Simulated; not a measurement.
**Worked example: self-consistent single point of NbC (Fm-3m, 2 atoms in the cell) in the unnamed code**

Computed with PBE, PAW files (plane waves; the unnamed code).

The input file:

Unnamed-code input:
```yaml
crystal:
  lattice:
    - [0.000000, 2.226320, 2.226320]
    - [2.226320, 0.000000, 2.226320]
    - [2.226320, 2.226320, 0.000000]
  atoms:
    - { symbol: Nb, position: [0.000000, 0.000000, 0.000000] }
    - { symbol: C, position: [0.500000, 0.500000, 0.500000] }
basis:
  ecutwfc: 420.0
kpoints:
  mp_grid:
    grid: [10, 10, 10]
hamiltonian:
  xc: pbe
  pseudopotentials:
    paw: { folder: ./paw }
    kind: paw
scf:
  occupations:
    method: gaussian
    width: 0.1
output:
  forces: true
  eigenvalues: true
  stress: true
```

Output (repeated stretches shortened):

```
WARN dft: RAYON_NUM_THREADS=1 ignored (pool sized by the plan → 1); use --threads N
Pseudopotentials: kind: paw
Pseudopotential: Nb, paw, valence charge 13
Pseudopotential: C, paw, valence charge 4
Crystal: 2 atoms, lattice volume = 22.070 Å³
Basis set: ecut = 420 eV, 411 PW (Γ), exchange–correlation on 48×48×48 points (8 copies of the dense FFT grid, shifted against one another)
Bands: 13, of which v1, the nominal top of the filled ones, is band 9 counted from 1 (8 counted from 0)
Symmetry: 48 space group operations
Space group: Fm-3m (ITA 225), of the structure as read, at distance tolerance 2.8e-5 Å
k-points: 47 of 1000
Initial density: superposition of atomic densities (chi_scale 0.1, normalization cell, long waves kept (reshape's long-wave potential 0.00 eV rms))
Initial wavefunctions: pseudopotential atomic-orbital guess
Eigensolver: davidson
Functional: x = pbe(κ = 0.804, μ = 0.2195149727645171), c = pbe(β = 0.06672455060314922)
SCF iter   1: F=—  HF=-4806.623448 eV  |F-HF|=—  |Δ(HF+E_count)|=         —  Δρ=1.68e-1  dr2=9.04e0  ethr=3.10e-3  ⟨swp⟩=5.0  Hψ=2965  notcnv=0
all-band conjugate gradients solve this SCF's bands
preconditioner: auto → none
SCF iter   2: F=—  HF=-4805.444110 eV  |F-HF|=—  |Δ(HF+E_count)|=    1.18e0  Δρ=1.17e-1  dr2=4.42e0  ethr=3.10e-3  ⟨swp⟩=2.3  Hψ=1251  notcnv=0  defer=15
SCF iter   3: F=—  HF=-4804.370730 eV  |F-HF|=—  |Δ(HF+E_count)|=    1.07e0  Δρ=1.92e-2  dr2=1.07e-1  ethr=3.10e-3  ⟨swp⟩=2.7  Hψ=1181  notcnv=0  defer=15
SCF iter   4: F=—  HF=-4804.349415 eV  |F-HF|=—  |Δ(HF+E_count)|=   2.13e-2  Δρ=1.42e-3  dr2=1.19e-4  ethr=6.32e-4  ⟨swp⟩=2.0  Hψ=1152  notcnv=0  defer=19
SCF iter   5: F=—  HF=-4804.349790 eV  |F-HF|=—  |Δ(HF+E_count)|=   3.76e-4  Δρ=3.30e-4  dr2=6.66e-6  ethr=6.97e-7  ⟨swp⟩=2.6  Hψ=962  notcnv=0  defer=19
SCF iter   6: F=—  HF=-4804.349800 eV  |F-HF|=—  |Δ(HF+E_count)|=   9.93e-6  Δρ=2.02e-5  dr2=6.00e-8  ethr=5.88e-10  ⟨swp⟩=5.1  Hψ=2876  notcnv=0
SCF iter   7: F=-4804.349800 eV  HF=-4804.349800 eV  |F-HF|=1.25e-9  |Δ(HF+E_count)|=   1.05e-8  Δρ=3.07e-6  dr2=2.06e-9  ethr=3.53e-10  ⟨swp⟩=2.0  Hψ=2189  notcnv=0
SCF 1 converged in 7 iterations: F = -4804.349800 eV  dr2 = 2.06e-9
SCF converged after 7 iterations
Free energy (F): -4804.349800 eV
Harris-Foulkes:  -4804.349800 eV  (|F-HF|=1.25e-9)
Internal energy: -4804.348248 eV  (E = F + TS)
E sigma→0 (E₀):  -4804.349024 eV
Entropy (-TS):   -0.001552 eV (-0.776 meV/atom)
Fermi energy:    18.964953 eV
--- Per-component energies (eV) ---
  E_band       = -28.741380
  E_kinetic    = 461.471356
  E_local      = -641.107569  (includes V_loc(G=0)·N_el)
  E_nonlocal   = 115.525247
  E_hartree    = 210.228331
  E_xc         = -214.610507
  E_vxc        = -261.155701  (∫ρ·V_xc dr)
  E_paw        = -3181.079152  (= ΣΔE_a)
  E_vpaw       = -123.932371  (= ΣTr[D̂ρ^β])
  E_aug_tail   = 0.000051  (compensation charges beyond the density's cutoff)
  E_ewald      = -1554.776004
  E_smearing   = -0.001552  (= −TS)
  E_closure    = 0.000000  (closes the sum)
  Σ components = -4804.349800   (vs F -4804.349800, Δ=0.00e0)
--- Forces (eV/Å), atoms counted from 1 ---
  atom   1  Nb    -0.00000000     0.00000000     0.00000000
  atom   2  C      0.00000000    -0.00000000    -0.00000000
  max |Σ_I F_I| component: 3.81e-30 eV/Å
--- Stress (GPa, compression-positive) ---
        6.722936      -0.000000       0.000000
        0.000000       6.722936      -0.000000
        0.000000       0.000000       6.722936
  P = ⅓ Tr σ = 6.7229 GPa (67.229 kbar)
  The stress holds the Pulay correction. Without it, at fixed plane waves, as pw.x and ABINIT print it: P = 6.5692 GPa
--- Band table (eV; the first three rows and the last of 47) ---
  k-point 0: bands = ["-36.6664", "-12.3739", "-12.3739", "-12.3739", "5.5614", "17.7238", "17.7238", "17.7238", "18.8235", "18.8235", "18.8235", "19.4183", "19.4183"]
  k-point 1: bands = ["-36.6557", "-12.4631", "-12.3821", "-12.3821", "5.8166", "16.7416", "17.1055", "17.1055", "18.2266", "18.2266", "19.3320", "21.1387", "21.1387"]
  k-point 2: bands = ["-36.6276", "-12.6908", "-12.4034", "-12.4034", "6.5238", "15.1538", "15.7557", "15.7557", "18.8304", "18.8304", "19.9055", "23.3242", "23.3242"]
  k-point 46: bands = ["-36.5156", "-12.9831", "-12.8383", "-12.6884", "7.6134", "14.5912", "14.6237", "14.7582", "19.8274", "21.3122", "22.3533", "23.8946", "24.9001"]
```

The run converged in 7 iterations.

The starting cell comes from a database of computed structures (which also holds hypothetical and non-ambient phases and stackings), without a prior relaxation at this level. Its lattice was rescaled by a random factor within 2.5 % of one. Spin polarisation is off. With a pressure of about 7 GPa the cell is away from its equilibrium volume at this level. The unnamed code's pressure includes its estimate of the finite-basis (Pulay) stress.
